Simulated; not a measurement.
## What tensor shear ε_xz = −2.84 % does to ScPd

Base system: ScPd in the CsCl type structure (space group Pm-3m, No. 221; a = 3.267 Å; relaxed with 0.1 eV smearing). Axes: x, y, z lie along the cube axes.

Perturbation: a pure shear with ε_xz = ε_zx = -0.0284, atoms relaxed at fixed cell.

Method: PBEsol, no SOC. Γ-centred 18×18×18 mesh, Fermi–Dirac width 0.1 eV.

- Volume per atom: 17.42 Å³ (base 17.43 Å³)
- Space group: Cmmm (No. 65) (base Pm-3m (No. 221))
- Shortest interatomic distance: 277.6 pm (base 282.9 pm)
- Energy relative to the base (free energy F): +8.5 meV/atom
- Pressure (mean of the normal stresses, compression positive): 0.3 GPa (base 0.0 GPa)
- Band gap: zero (base zero)
- Stress (xx, yy, zz, yz, xz, xy; compression positive): (0.3, 0.4, 0.3, 0.0, 2.7, 0.0) GPa

Final structure:

```
ScPd
1.0
    3.26686     0.00000    -0.09278
    0.00000     3.26686     0.00000
   -0.09278     0.00000     3.26686
Sc Pd
1 1
Direct
  0.50000   0.50000   0.50000
  0.00000   0.00000   0.00000
```

The cells carry an imposed strain or load. No phonon test of stability was made. All final runs are without spin polarisation.
